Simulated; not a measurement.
The reference is WGe in a hypothetical rock salt structure (space group Fm-3m, No. 225; a = 5.122 Å). Axes: x, y, z lie along the cube axes.

Level of theory: r2SCAN, no spin-orbit coupling.

One change was made to it. Results:

| quantity | base | after |
|---|---|---|
| volume per atom | 16.79 Å³ | 16.18 Å³ |
| energy relative to the base (free energy F) | 0 meV/atom | +14 meV/atom |
| pressure | 0.0 GPa | 7.5 GPa |
| band gap | zero | zero |

Which change produced these results?
A. biaxial strain −1.87 %, plane normal [001], cell relaxed along the normal
B. isotropic strain −1.23 %
C. strain tensor (xx, yy, zz, yz, xz, xy) = (+1.14, −1.03, −0.25, −0.17, −0.79, +0.16) %
D. uniaxial strain ε_zz = −2.27 %, other cell strains held at zero

B, isotropic strain −1.23 %. For comparison, the energy relative to the base in the other runs: strain tensor (xx, yy, zz, yz, xz, xy) = (+1.14, −1.03, −0.25, −0.17, −0.79, +0.16) % gives +4.3 meV/atom; biaxial strain −1.87 %, plane normal [001] gives +18 meV/atom; uniaxial strain ε_zz = −2.27 % gives +12 meV/atom.

Each relaxation kept the symmetry of its starting cell; stability was not tested.
